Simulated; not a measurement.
Band structure of Te₂Pt (P-3m1, 3 atoms in the cell).

```xyz
3
Lattice="4.0356 0.0000 0.0000 -2.0178 3.4950 0.0000 0.0000 0.0000 5.4631" Properties=species:S:1:pos:R:3 pbc="T T T"
Te     2.0178     1.1650     4.1020
Te     0.0000     2.3300     1.3611
Pt     0.0000     0.0000     0.0000
```

Method of the run: PBE, PAW files (plane waves).

Settings: kpoints.mp_grid.grid = 9 9 6; hamiltonian.xc = pbe; hamiltonian.pseudopotentials = {kind: paw} (the program's default PAW files); scf.occupations.method = fermi_dirac; scf.occupations.width = 0.1 eV; kpoints.band_path.npoints = 8.

The starting cell comes from a database of computed structures (which also holds hypothetical and non-ambient phases and stackings), without a prior relaxation at this level. Its lattice was rescaled by a random factor within 2.5 % of one. Spin-orbit coupling is off. Spin polarisation is off.

Levels in eV from the Fermi level, bands 22 to 29:
```csv
point,22,23,24,25,26,27,28,29
Γ,-2.67,-0.46,-0.46,1.18,1.26,1.26,3.04,4.17
M,-3.36,-3.35,-3.13,-2.85,0.25,2.33,3.71,5.16
K,-3.58,-2.25,-1.85,-1.85,-0.19,-0.19,2.72,6.66
A,-2.28,-1.52,-0.94,-0.94,2.15,2.15,4.08,5.26
L,-3.39,-3.21,-2.40,-0.90,0.71,1.37,3.80,4.28
H,-3.79,-3.49,-2.60,-2.60,2.10,2.10,5.60,6.35
```

Bands cross the Fermi level along this path, so the cell is metallic at this level.

Keys are those of the program.
